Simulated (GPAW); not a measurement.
Equation of state of wurtzite BN (space group 186): energy against volume (GPAW, PBE)

```
CELL_PARAMETERS angstrom
      2.50466     0.00000     0.00000
     -1.25233     2.16910     0.00000
      0.00000     0.00000     4.14496
ATOMIC_POSITIONS crystal
  B  0.33333 0.66667 0.00000
  B  0.66667 0.33333 0.50000
  N  0.33333 0.66667 0.37500
  N  0.66667 0.33333 0.87500
```

Method: PBE, GPAW PAW datasets PBE (gpaw-data 1.0.1) (plane waves; GPAW 25.7.0). Settings: mode = pw; ecut = 1040 eV; xc = PBE; kpts = 15 15 8; mesh shift (steps) = 0 0 0; occupations.name = fermi-dirac; occupations.width = 0.01 eV; nbands = -4; convergence.density = 1e-05 e/electron; convergence.energy = 1e-05 eV/electron; convergence.bands = -2; symmetry.symmorphic = false; symmetry.tolerance = 0.0005; maxiter = 100. The cell above is the first row's. The rows scale it uniformly. In all rows fractional positions and the k mesh are held. E is the free energy at the stated smearing, counted from the lowest row.

```csv
V (Å^3/atom),E (meV/atom)
5.6297,24.75
5.7521,9.77
5.8745,1.73
5.9969,0.00
6.1193,3.98
6.2417,13.16
6.3641,27.05
6.4864,45.24
6.6088,?
```

Q: Using the third-order Birch-Murnaghan form, a cubic in V^(-2/3), estimate the missing E at V = 6.6088 from the other rows, showing the fit.

A: With u = V^(-2/3) - 0.301, the rows have u = 0.014992, 0.010494, 0.006152, 0.001958, -0.002096, -0.006016, -0.009811, -0.013483. Least squares gives E = 1.222 - 958.77·u + 169877·u² - 83485·u³. Residuals (row less fit): 0.002, -0.002, -0.004, 0.005, 0.001, 0.004, -0.009, 0.004; standard error 0.006 (degrees of freedom: 4). Its minimum lies at u = 0.002828, so V0 = (0.303828)^(-3/2) = 5.971. There d²E/du² = 338300 and d³E/du³ = -500900, so B0 = (4/9) × 5.971^(-7/3) × 338300 × 0.160218 = 372 GPa (the last factor turns the table's units into GPa), and B0' = 4 + (2/3) × 0.303828 × (-500900)/338300 = 3.7. The program's pressures in the fitted runs (not shown) pass through zero at V = 5.97, 0.04 % from this V0. At the withheld row, u = -0.017044, so E = 1.222 - 958.77 × (-0.017044) + 169877 × (-0.017044)² - 83485 × (-0.017044)³ = 67.326 meV/atom. The calculation gives 67.32 meV/atom, 0.006 meV/atom below the prediction (under 0.05 % of the range of E in the table). The row lies outside the fitted rows, so this is an extrapolation. From the scatter of the fitted rows alone, a prediction at this place has a standard error of 0.015 meV/atom, so the miss is 0.4 times that.

Carrying the step between the two nearest rows on in a straight line would have given 63.44, off by 3.88; series whose last step already gives the withheld value aren't shown. The scan was laid around a cell of about the measured size, scaled by a guess for this functional; axis ratios and inner coordinates come from that cell. This is a metastable polymorph. The runs keep the symmetry of the cell, so they don't test it for distortions. The shape of the cell and the inner coordinates aren't relaxed, so V0 and B0 belong to this uniform scaling; a relaxed crystal lies no higher in energy and is usually softer (forces reach 0.09 eV/Å in these rows). Cutoffs and mesh are single choices, not tested for convergence of this quantity. Series with a scatter that would blur these digits, or in which a gap closes, are not shown. Nor are scans whose minimum lies at an end fitted in this form.
